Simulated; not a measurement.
Take a 14-atom supercell of AlRu in the CsCl type structure (space group Pm-3m, No. 221; a = 3.0037 Å) at its relaxed geometry as the base.

All numbers come from PBE, spin-orbit coupling left out.

One neutral defect a cell, atoms relaxed at fixed cell.

One change was made to it. Results:

The pressure grows by 32.2 GPa (0.1 GPa → 32.3 GPa); the largest displacement of a host atom from its site in the perfect cell comes out as 1.07 Å.

Name the change that was made.
A. Ru interstitial (started 1.68 Å from the nearest host atom)
B. H interstitial (started 1.60 Å from the nearest host atom)C. Mo on a Ru site

A, Ru interstitial (started 1.68 Å from the nearest host atom). For comparison, the pressure in the other runs: Mo on a Ru site gives 5.2 GPa; H interstitial (started 1.60 Å from the nearest host atom) gives 3.5 GPa.

In so small a cell the defect repeats every few ångströms: this is an ordered compound, not a dilute defect. The H interstitial started unshaken, at a site without symmetry in this cell; the other defects started slightly shaken. All final runs are without spin polarisation.
